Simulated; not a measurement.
# Li: alloy series

Consider Li in the bcc (W type) structure (space group Im-3m, No. 229).

```xyz
1
Lattice="-1.7173 1.7173 1.7173 1.7173 -1.7173 1.7173 1.7173 1.7173 -1.7173" Properties=species:S:1:pos:R:3 pbc="T T T"
Li     0.0000     0.0000     0.0000
```

The other end (x = 1) is Na in the bcc (W type) structure (space group Im-3m, No. 229): 36.25 Å³/atom, gap zero.

Na replaces a fraction x of Li; each row is one arrangement (x, atoms in the cell, starting space group or random), fully relaxed.

Method: PBEsol, without spin-orbit coupling, earlier PAW set.

Notes on the quantities. mixing energy: to 0.01 eV only: unlike meshes or grids.

```
case                            mixing energy  shortest interatomic distance
------------------------------  -------------  -----------------------------
base                                        –                        2.974 Å
x(Na) = 0.25, 4 atoms, Cmmm     +0.02 eV/atom                        2.994 Å
x(Na) = 0.25, 4 atoms, P2/m     +0.02 eV/atom                        2.977 Å
x(Na) = 0.333, 3 atoms, I4/mmm  +0.03 eV/atom                        3.037 Å
x(Na) = 0.5, 4 atoms, P2_1/m              [?]                            [?]
x(Na) = 0.75, 4 atoms, R-3m     +0.03 eV/atom                        3.468 Å
x(Na) = 0.75, 4 atoms, Immm     +0.03 eV/atom                        3.348 Å
```

Q: Fill in the withheld entries from the trend.

A: 
- x(Na) = 0.5, 4 atoms, P2_1/m, mixing energy: +0.05 eV/atom
- x(Na) = 0.5, 4 atoms, P2_1/m, shortest interatomic distance: 3.139 Å

Each cell is one ordered arrangement of few atoms, which overstates ordering effects compared with a random alloy. Stability against distortions was not tested. Under x(Na) = 0.25, 4 atoms, Cmmm, x(Na) = 0.25, 4 atoms, P2/m and x(Na) = 0.333, 3 atoms, I4/mmm the cell changed shape so far that it is another structure.
